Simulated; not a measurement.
**Hypothetical rock salt ZnS, response to strain**

The reference is ZnS in the rock salt structure (space group Fm-3m, No. 225; a hypothetical phase, not in the database extracts checked; relaxed with 0.1 eV smearing).

```
CELL_PARAMETERS angstrom
      0.00000     2.50907     2.50907
      2.50907     0.00000     2.50907
      2.50907     2.50907     0.00000
ATOMIC_POSITIONS crystal
  Zn 0.00000 0.00000 0.00000
  S  0.50000 0.50000 0.50000
```

Cartesian axes are those of the cell as printed.

Strains are applied to the cell and any free atomic positions relax; under biaxial strain the out-of-plane vector relaxes too.

Level of theory: PBEsol (PAW; 420 eV plane waves; no spin-orbit coupling).

Notes on the quantities. pressure: mean of the normal stresses, compression positive; energy relative to the base: free energy F.

| case | pressure | volume per atom | energy relative to the base |
|---|---|---|---|
| base | 0.0 GPa | 15.80 Å³ | 0 meV/atom |
| biaxial strain +0.55 %, plane normal [110], relaxed out of plane | -0.7 GPa | 15.91 Å³ | +0.5 meV/atom |
| tensor shear ε_yz = +2.93 % | 0.1 GPa | 15.78 Å³ | … |
| tensor shear ε_xy = +0.50 % | 0.0 GPa | 15.80 Å³ | +0.3 meV/atom |

What belongs in the blanks?


- tensor shear ε_yz = +2.93 %, energy relative to the base: +9.3 meV/atom

A biaxial case was relaxed in a doubled cell and then solved in the primitive one. Whether these cells are dynamically stable was not tested. The base started in Pnma and relaxed to Fm-3m at this level. All final runs are without spin polarisation.
